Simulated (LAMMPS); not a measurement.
Symmetric tilt boundaries about [001] in Al (fcc) at 0 K, each the lowest of many starting structures.

Method: classical force field (static), pair style eam, file Al_jnp.eam (LAMMPS).

| rotation (°) | energy | Σ | excess volume | plane |
|---|---|---|---|---|
| 58.1 | 0.621 J/m² | 53 | 0.27 Å | (950) |
| 59.5 | 0.610 J/m² | 65 | 0.26 Å | (740) |
| 61.9 | 0.581 J/m² | 17 | 0.25 Å | (530) |
| 63.2 | 0.577 J/m² | 233 | 0.25 Å | (13 8 0) |
| 64.9 | 0.563 J/m² | 85 | 0.24 Å | (11 7 0) |
| 67.4 | 0.533 J/m² | 13 | 0.23 Å | (320) |
| 70 | 0.506 J/m² | 149 | 0.22 Å | (10 7 0) |
| 71.1 | 0.490 J/m² | 37 | 0.21 Å | (750) |
| 75.8 | 0.417 J/m² | 65 | 0.18 Å | (970) |
| 77.3 | 0.389 J/m² | 41 | 0.16 Å | (540) |
| 78.6 | 0.372 J/m² | 101 | 0.14 Å | (11 9 0) |
| 79.6 | 0.351 J/m² | 61 | 0.13 Å | (650) |
